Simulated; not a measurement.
# A computed series for ZrSiO4: response to strain

Base system: ZrSiO$_{4}$ (space group I4_1/amd, No. 141).

```xyz
12
Lattice="-3.3082 3.3082 2.9883 3.3082 -3.3082 2.9883 3.3082 3.3082 -2.9883" Properties=species:S:1:pos:R:3 pbc="T T T"
O      3.3082     2.0884    -1.0820
O      3.3082     1.2198     2.5761
O      3.3082    -1.2198     2.5761
O      0.0000     1.2198     1.9064
O      1.2198     0.0000     4.0703
O      4.5279     0.0000     0.4122
O      2.0884     0.0000     0.4122
O      2.0884     3.3082     1.0820
Si     0.0000     0.0000     2.9883
Si     3.3082     0.0000     1.4942
Zr     0.0000     3.3082     1.4942
Zr     0.0000     0.0000     0.0000
```

Cartesian axes are those of the cell as printed.

Strains are applied to the cell and any free atomic positions relax; under biaxial strain the out-of-plane vector relaxes too; under stress the whole cell relaxes.

Method: DFT with PBEsol, PAW potentials and a 420 eV plane-wave cutoff, no spin-orbit coupling.

Candidates:
(a) biaxial strain −3.21 %, plane normal [001], relaxed out of plane
(b) isotropic strain −2.18 %
(c) uniaxial stress, 1 GPa compression along x

Notes on the quantities. energy relative to the base: free energy F.

Task: Order them by energy relative to the base, highest first.

Result: (b) isotropic strain −2.18 % (+35 meV/atom), (a) biaxial strain −3.21 %, plane normal [001], relaxed out of plane (+29 meV/atom), (c) uniaxial stress, 1 GPa compression along x (+0.1 meV/atom)

Stability under load was not tested beyond the relaxation.
